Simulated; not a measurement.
System: CsCl-type TiOs. Method: PBE (plane waves, PAW).

Run with plane-wave cutoff 520 eV, no spin polarisation, scalar-relativistic PAW data made under PBE.

Computed at the level's own relaxed cell.

Task: Predict the lattice parameter a.

Result: 
- lattice parameter a = 3.094 Å

Spin–orbit coupling is not included.

Static lattice: no zero-point or thermal effects.

The result took roughly 60 core-seconds.

The program is a quantum-chemistry and plane-wave code.
